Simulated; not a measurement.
Defect migration in TiPt3 (Pm-3m): Pt vacancy, neutral cell. The step: a nearby Pt atom hops onto the vacant site; the atom moves 2.68 Å along (-0.48, 0.00, 0.48) of the unit cell; the moving atom starts with neighbours 2 Pt at 2.76, Pt at 2.78, 3 Pt at 2.81, Pt at 2.84; 2 Ti at 2.72, 2 Ti at 2.83 Å and ends with 2 Pt at 2.76, Pt at 2.78, 3 Pt at 2.81, Pt at 2.84; 2 Ti at 2.72, 2 Ti at 2.83 Å. A PBE band (plane-wave PAW, a 2×2×2 k-point mesh shifted by half a step, 32 host sites, 22 SCF runs with any check of the saddle's order, static, no finite-size correction) gives a forward barrier of 1.64 eV. The saddle point's order was not checked, and it lies on a symmetry element of the cell, where a band can be held. Forms of the defect that were not tried may lie lower. The order of the sites in energy changes with the mesh.

Single points at the band's start and saddle point can refine it. Rough cost of one point, in units of the band's mean SCF on the same machine:

| Level | Cost of one point |
|---|---|
| PBE, a 4×4×4 k-point mesh shifted by half a step | about 7 |
| r2SCAN at 500 eV, a 2×2×2 k-point mesh shifted by half a step | about 3 |

Question: Which of these move the barrier by more than 0.1 eV, and how far does each move it?

Answer: Not one does. PBE, a 4×4×4 k-point mesh shifted by half a step: +0.08 eV; r2SCAN at 500 eV, a 2×2×2 k-point mesh shifted by half a step: -0.05 eV. Each functional is compared with PBE at the same k-points.

The program is an electronic-structure code.
